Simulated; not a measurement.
Output of an unnamed-code run (abridged):

```
WARN dft: RAYON_NUM_THREADS=1 ignored (pool sized by the plan → 1); use --threads N
basis.fft_grid_basis auto: the FFT boxes are laid along the combinations [[1, 0, -1], [0, 1, -1], [0, 0, 1]] of the cell's own vectors, 3.704, 3.704 and 13.098 …
Pseudopotentials: kind: paw
Pseudopotential: Mg, paw, valence charge 10
Pseudopotential: Al, paw, valence charge 3
Pseudopotential: S, paw, valence charge 6
Crystal: 7 atoms, lattice volume = 153.543 Å³
Basis set: ecut = 420 eV, 3025 PW (Γ), FFT grids on a1−a3, a2−a3, a3
Bands: 27, of which v1, the nominal top of the filled ones, is band 20 counted from 1 (19 counted from 0)
Symmetry: 12 space group operations
Space group: R-3m (ITA 166), of the structure as read, at distance tolerance 5.4e-5 Å
k-points: 65 of 512
PAW frozen core: Mg, regenerated for the run's functional, and the local potential with it
PAW frozen core: Al, regenerated for the run's functional, and the local potential with it
PAW frozen core: S, regenerated for the run's functional, and the local potential with it
Initial density: superposition of atomic densities (neutral atoms: chi_scale 0, normalization atom), corrected by the library's trained network
Initial wavefunctions: pseudopotential atomic-orbital guess
Eigensolver: davidson
Functional: x = slater, c = lda
SCF iter   1: F=—  HF=-6413.785802 eV  |F-HF|=—  |Δ(HF+E_count)|=         —  Δρ=5.28e-3  dr2=4.21e-2  ethr=1.77e-3  ⟨swp⟩=7.1  Hψ=9164  notcnv=0
all-band conjugate gradients solve this SCF's bands
preconditioner: auto → Resta (q_TF=auto, 2.180 Å⁻¹)
SCF iter   2: F=—  HF=-6413.773803 eV  |F-HF|=—  |Δ(HF+E_count)|=   1.20e-2  Δρ=2.69e-3  dr2=1.05e-2  ethr=1.05e-4  ⟨swp⟩=3.0  Hψ=3806  notcnv=0  defer=152
SCF iter   3: F=—  HF=-6413.770542 eV  |F-HF|=—  |Δ(HF+E_count)|=   3.26e-3  Δρ=4.76e-4  dr2=5.81e-4  ethr=2.64e-5  ⟨swp⟩=2.8  Hψ=3044  notcnv=0  defer=162
SCF iter   4: F=—  HF=-6413.770487 eV  |F-HF|=—  |Δ(HF+E_count)|=   5.42e-5  Δρ=1.30e-4  dr2=4.86e-5  ethr=1.45e-6  ⟨swp⟩=2.0  Hψ=2100  notcnv=0  defer=162
SCF iter   5: F=—  HF=-6413.770497 eV  |F-HF|=—  |Δ(HF+E_count)|=   9.57e-6  Δρ=4.79e-5  dr2=7.63e-6  ethr=1.21e-7  ⟨swp⟩=2.0  Hψ=2367  notcnv=0  defer=162
SCF iter   6: F=—  HF=-6413.770501 eV  |F-HF|=—  |Δ(HF+E_count)|=   4.06e-6  Δρ=1.53e-5  dr2=1.10e-6  ethr=1.91e-8  ⟨swp⟩=2.0  Hψ=2106  notcnv=0  defer=162
SCF iter   7: F=-6413.770501 eV  HF=-6413.770501 eV  |F-HF|=2.68e-8  |Δ(HF+E_count)|=   2.66e-7  Δρ=4.39e-6  dr2=5.47e-8  ethr=2.50e-10  ⟨swp⟩=8.8  Hψ=8512  notcnv=0
SCF 1 converged in 7 iterations: F = -6413.770501 eV  dr2 = 5.47e-8
SCF converged after 7 iterations
Free energy (F): -6413.770501 eV
Harris-Foulkes:  -6413.770501 eV  (|F-HF|=2.68e-8)
Internal energy: -6413.770501 eV  (E = F + TS)
E sigma→0 (E₀):  -6413.770501 eV
Fermi energy:    5.123326 eV
--- Per-component energies (eV) ---
  E_band       = -398.304750
  E_kinetic    = 554.394306
  E_local      = -3562.166142  (includes V_loc(G=0)·N_el)
  E_nonlocal   = 234.323678
  E_hartree    = 1441.413580
  E_xc         = -493.982521
  E_vxc        = -448.989363  (∫ρ·V_xc dr)
  E_paw        = -3433.108932  (= ΣΔE_a)
  E_vpaw       = -58.702945  (= ΣTr[D̂ρ^β])
  E_aug_tail   = 0.000002  (compensation charges beyond the density's cutoff)
  E_ewald      = -1155.519176
  E_core_change = 0.874703  (= ΣΔE_core)
  E_smearing   = -0.000000  (= −TS)
  E_closure    = -0.000000  (closes the sum)
  Σ components = -6413.770501   (vs F -6413.770501, Δ=0.00e0)
--- Forces (eV/Å), atoms counted from 1 ---
  atom   1  Mg    -0.00000000     0.00000000     0.00000000
  atom   2  Al     0.00000000    -0.00000000    -0.00641198
  atom   3  Al     0.00000000     0.00000000     0.00641198
  atom   4  S      0.00000000    -0.00000000    -0.15438866
  atom   5  S      0.00000000     0.00000000     0.15438866
  atom   6  S      0.00000000     0.00000000     0.09914006
  atom   7  S      0.00000000    -0.00000000    -0.09914006
  max |Σ_I F_I| component: 3.62e-31 eV/Å
--- Stress (GPa, compression-positive) ---
       -2.902787       0.000000       0.000000
        0.000000      -2.902787       0.000000
        0.000000       0.000000      -2.555994
  P = ⅓ Tr σ = -2.7872 GPa (-27.872 kbar)
  The stress holds the Pulay correction. Without it, at fixed plane waves, as pw.x and ABINIT print it: P = -2.8056 GPa
--- Band table (eV; the first three rows and the last of 65) ---
  k-point 0: bands = ["-69.4718", "-36.9079", "-36.9079", "-36.8855", "-9.6208", "-9.5543", "-8.2553", "-7.4644", "-1.4468", "-0.1262", "1.1623", "1.8783", "1.8783", "1.8986", "1.8986", "2.7959", "3.7759", "3.7759", "4.1889", "4.1889", "6.0313", [...]
  k-point 1: bands = ["-69.4717", "-36.9087", "-36.9081", "-36.8854", "-9.4969", "-9.4340", "-8.1511", "-7.4042", "-1.3432", "-0.1537", "1.0375", "1.1544", "1.2943", "1.7043", "1.7283", "2.7559", "3.1691", "3.6104", "3.6481", "4.1361", "6.7773", [...]
  k-point 2: bands = ["-69.4717", "-36.9105", "-36.9086", "-36.8851", "-9.1625", "-9.1109", "-7.8763", "-7.2646", "-1.2747", "-0.7825", "0.0188", "0.5251", "1.0893", "1.3429", "1.3700", "2.2174", "2.5090", "2.8493", "3.2807", "3.9649", "6.9638", [...]
  k-point 64: bands = ["-69.4718", "-36.9079", "-36.9079", "-36.8855", "-9.5996", "-9.5776", "-8.2483", "-7.4706", "-1.3544", "-0.4014", "1.6570", "1.8795", "1.8795", "1.8973", "1.8973", "2.4074", "3.7762", "3.7762", "4.1886", "4.1886", "6.2858", [...]
```

The structure:

```xyz
7
Lattice="1.8520 1.0693 12.9223 -1.8520 1.0693 12.9223 0.0000 -2.1386 12.9223" Properties=species:S:1:pos:R:3 pbc="T T T"
Mg     0.0000     0.0000     0.0000
Al     0.0000     0.0000     9.3816
Al     0.0000     0.0000    29.3852
S      0.0000     0.0000     4.5055
S      0.0000     0.0000    34.2613
S      0.0000     0.0000    11.5451
S      0.0000     0.0000    27.2216
```

Problem. Reconstruct the input of this run.

Solution. Other spellings and defaults could give the same log, and not every line can be read from it. The input that was run (DFT, LDA (PW92), plane waves, default PAW files made with PBE):

Unnamed-code input:
```yaml
crystal:
  lattice:
    - [1.85204200, 1.06927800, 12.92225700]
    - [-1.85204200, 1.06927800, 12.92225700]
    - [0.00000000, -2.13855400, 12.92225700]
  atoms:
    - { symbol: Mg, position: [0.00000000, 0.00000000, 0.00000000] }
    - { symbol: Al, position: [0.24200000, 0.24200000, 0.24200000] }
    - { symbol: Al, position: [0.75800000, 0.75800000, 0.75800000] }
    - { symbol: S, position: [0.11622000, 0.11622000, 0.11622000] }
    - { symbol: S, position: [0.88378000, 0.88378000, 0.88378000] }
    - { symbol: S, position: [0.29781000, 0.29781000, 0.29781000] }
    - { symbol: S, position: [0.70219000, 0.70219000, 0.70219000] }
basis:
  ecutwfc: 420.0
kpoints:
  mp_grid: { grid: [8, 8, 8] }
hamiltonian:
  xc: lda
  pseudopotentials: { kind: paw }
scf:
  occupations: { method: fermi_dirac, width: 0.01 }
output:
  forces: true
  eigenvalues: true
  stress: true
```

The starting cell comes from a database of computed structures (which also holds hypothetical and non-ambient phases and stackings), without a prior relaxation at this level. Its lattice was rescaled by up to half a per cent. The unnamed code's pressure includes its estimate of the finite-basis (Pulay) stress.

The unnamed code is a program for electronic structure.
